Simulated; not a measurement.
Effect of one layer a cell, next layer shifted by a/√3 the other way, start R-3m on PbI2

The parent structure is PbI₂ in the CdI2 type structure (space group P-3m1, No. 164; a = 4.5599 Å, c = 7.0539 Å).

The change: the layers are restacked (one layer a cell, next layer shifted by a/√3 the other way, start R-3m; a/√3 is a third of the long diagonal of a hexagonal layer's cell, and shifts in brackets are in units of the in-plane vectors) and relaxed.

Level of theory: plane-wave PAW DFT at the r2SCAN+rVV10 level (unnamed code 500 eV), no spin-orbit coupling. k-mesh 9×9×9 (Γ-centred); smearing 0.05 eV (Fermi–Dirac), for the changed cell.

| quantity | base | changed | shift |
|---|---|---|---|
| volume per atom | 42.34 Å³ | 47.10 Å³ | +4.76 Å³ |
| density | 6.03 g/cm³ | 5.42 g/cm³ | -0.61 g/cm³ |
| shortest interatomic distance | 3.236 Å | 3.234 Å | -0.002 Å |
| energy relative to the base (σ→0) | 0 meV/atom | +29 meV/atom | +29 meV/atom |
| band gap | 2.58 eV | 2.68 eV | +0.10 eV |
| gap character (in this cell's own zone, which can be folded) | – | indirect, T–H₂ (27 % along) → T | – |
| gap between layers | – | 4.13 Å | – |
| layer repeat distance | – | 7.92 Å | – |

Final structure:

```yaml
crystal:
  lattice:
    - [2.26948, 1.31028, 7.91951]
    - [-2.26948, 1.31028, 7.91951]
    - [0.00000, -2.62057, 7.91951]
  atoms:
    - { symbol: I, position: [0.58690, 0.58690, 0.58690] }
    - { symbol: Pb, position: [0.00000, 0.00000, 0.00000] }
    - { symbol: I, position: [0.41310, 0.41310, 0.41310] }
```

With I and Pb present, leaving out spin-orbit coupling can change the band edges. In the changed stacking, iodine atoms of neighbouring layers sit directly on top of each other across the gap. Symmetry leaves no sideways force on the layers there, so the relaxation could not slide them to another stacking, and this need not be a minimum. No phonon test of stability was made. Labels are those of the standard path for the cell's own space group.
